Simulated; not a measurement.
We consider Ca2ZnN2 (I4/mmm, No. 139), described by HSE06 (PAW).

Settings: plane-wave cutoff 500 eV, 8×8×8 k mesh, gaussian smearing 0.02 eV, scalar-relativistic PAW data made under PBE.

Cell (relaxed with r²SCAN):

```yaml
crystal:
  lattice:
    - [-1.78565, 1.78565, 6.25242]
    - [1.78565, -1.78565, 6.25242]
    - [1.78565, 1.78565, -6.25242]
  atoms:
    - { symbol: Zn, position: [0.00000, 0.00000, 0.00000] }
    - { symbol: Ca, position: [0.33690, 0.33690, 0.00000] }
    - { symbol: Ca, position: [0.66310, 0.66310, 0.00000] }
    - { symbol: N, position: [0.14554, 0.14554, 0.00000] }
    - { symbol: N, position: [0.85446, 0.85446, 0.00000] }
```

Estimate the band gap that the calculation returns.


- band gap: 1.65 eV (on the SCF k mesh)

Measured, for comparison: band gap 1.6 eV (temperature not stated, not corrected to a static lattice; as tabulated in Kumar and Gautam (2023), arXiv:2209.12458).

Note: cell and atoms aren't relaxed at this level (largest force component 0.14 eV/Å, pressure 0.7 GPa).

The computed numbers hold no vibrational or temperature effects.
